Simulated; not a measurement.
Unnamed-code run on Os (P-1, 2 atoms in the cell): self-consistent single point.

Method of the run: PBE (plane waves, PAW; the unnamed code).

The change in words: atoms moved at random. Reference geometry:
```xyz
2
Lattice="1.3650 -2.3642 0.0000 1.3650 2.3642 0.0000 0.0000 0.0000 4.3200" Properties=species:S:1:pos:R:3 pbc="T T T"
Os     1.3650     0.7881     1.0800
Os     1.3650    -0.7881     3.2400
```

Reference input (self-consistent single point, DFT, PBE, plane waves, default PAW files): basis.ecutwfc = 30.9 Ry; kpoints.mp_grid.grid = 11 11 6; hamiltonian.xc = pbe; hamiltonian.pseudopotentials = {kind: paw} (the program's default PAW files); scf.occupations.method = gaussian; scf.occupations.width = 0.01 Ry. This run's input differs from it in these lines:

Unnamed-code input:
```diff
@@ -7,4 +7,4 @@
   atoms:
-    - { symbol: Os, position: [0.333333, 0.666667, 0.250000] }
-    - { symbol: Os, position: [0.666667, 0.333333, 0.750000] }
+    - { symbol: Os, position: [0.336550, 0.646053, 0.260025] }
+    - { symbol: Os, position: [0.663450, 0.353947, 0.739975] }
 basis:
```

Output (repeated stretches shortened):

```
SCF iter   1: F=—  HF=-22768.929309 eV  |F-HF|=—  |Δ(HF+E_count)|=         —  Δρ=9.24e-3  dr2=7.94e-3  ethr=1.77e-3  ⟨swp⟩=4.6  Hψ=28205  notcnv=0
all-band conjugate gradients solve this SCF's bands
preconditioner: auto → none
SCF iter   2: F=—  HF=-22768.932394 eV  |F-HF|=—  |Δ(HF+E_count)|=   3.08e-3  Δρ=5.41e-3  dr2=2.73e-3  ethr=2.48e-5  ⟨swp⟩=1.9  Hψ=12265  notcnv=0
SCF iter   3: F=—  HF=-22768.933823 eV  |F-HF|=—  |Δ(HF+E_count)|=   1.43e-3  Δρ=2.44e-4  dr2=9.14e-6  ethr=8.53e-6  ⟨swp⟩=2.0  Hψ=10116  notcnv=0
SCF iter   4: F=—  HF=-22768.933820 eV  |F-HF|=—  |Δ(HF+E_count)|=   2.24e-6  Δρ=7.08e-5  dr2=2.09e-6  ethr=2.86e-8  ⟨swp⟩=2.6  Hψ=12250  notcnv=0
SCF iter   5: F=—  HF=-22768.933820 eV  |F-HF|=—  |Δ(HF+E_count)|=   8.40e-8  Δρ=4.38e-5  dr2=1.87e-6  ethr=6.52e-9  ⟨swp⟩=2.4  Hψ=12291  notcnv=0
SCF iter   6: F=—  HF=-22768.933820 eV  |F-HF|=—  |Δ(HF+E_count)|=   4.61e-7  Δρ=1.30e-5  dr2=1.53e-7  ethr=5.83e-9  ⟨swp⟩=2.0  Hψ=9987  notcnv=0
SCF iter   7: F=-22768.933820 eV  HF=-22768.933820 eV  |F-HF|=3.12e-9  |Δ(HF+E_count)|=   3.92e-8  Δρ=2.22e-6  dr2=3.61e-9  ethr=3.13e-10  ⟨swp⟩=4.7  Hψ=23538  notcnv=0
SCF 1 converged in 7 iterations: F = -22768.933820 eV  dr2 = 3.61e-9
Free energy (F): -22768.933820 eV
Internal energy: -22768.918886 eV  (E = F + TS)
E sigma→0 (E₀):  -22768.926353 eV
Entropy (-TS):   -0.014934 eV (-7.467 meV/atom)
Fermi energy:    26.138407 eV
--- Forces (eV/Å), atoms counted from 1 ---
  atom   1  Os     0.44576992     0.98139093    -1.60596108
  atom   2  Os    -0.44576992    -0.98139093     1.60596108
--- Stress (GPa, compression-positive) ---
        8.630167      -1.107110      -0.722201
       -1.107110      13.563627      -2.129036
       -0.722201      -2.129036      16.298140
  P = ⅓ Tr σ = 12.8306 GPa (128.306 kbar)
  The stress holds the Pulay correction. Without it, at fixed plane waves, as pw.x and ABINIT print it: P = 12.7354 GPa
```

The run converged in 7 iterations. Against the reference run the free energy rises by 66.0 meV/atom, the pressure goes from 10.09 to 12.83 GPa and the largest force goes from 0.000 to 1.934 eV/Å.

The starting cell has typed, rounded lattice constants, without a prior relaxation at this level. For this run, on top of that: atoms moved at random. Spin polarisation is off. With a pressure of about 13 GPa the cell is away from its equilibrium volume at this level. Forces in this geometry exceed 1 eV/Å. The unnamed code's pressure includes its estimate of the finite-basis (Pulay) stress.
